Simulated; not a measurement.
BN, response to strain

Consider BN in the wurtzite structure (space group P6_3mc, No. 186; a = 2.541 Å, c = 4.203 Å). Axes: x lies along a and z along c of the hexagonal cell.

Strains are applied to the cell and any free atomic positions relax.

Level of theory: PBEsol, no SOC.

Candidates:
(a) tensor shear ε_xz = +2.00 %
(b) tensor shear ε_xz = +0.33 %
(c) tensor shear ε_xz = +1.33 %
(d) tensor shear ε_xz = +0.67 %
(e) tensor shear ε_xz = +1.67 %

Notes on the quantities. energy relative to the base: free energy F.

### Question
By roughly how many meV/atom does each strain raise the energy above that of the unstrained cell? List them highest first.

### Answer
(a) tensor shear ε_xz = +2.00 % (+9.8 meV/atom), (e) tensor shear ε_xz = +1.67 % (+6.8 meV/atom), (c) tensor shear ε_xz = +1.33 % (+4.3 meV/atom), (d) tensor shear ε_xz = +0.67 % (+1.1 meV/atom), (b) tensor shear ε_xz = +0.33 % (+0.3 meV/atom)

Whether these cells are dynamically stable was not tested.
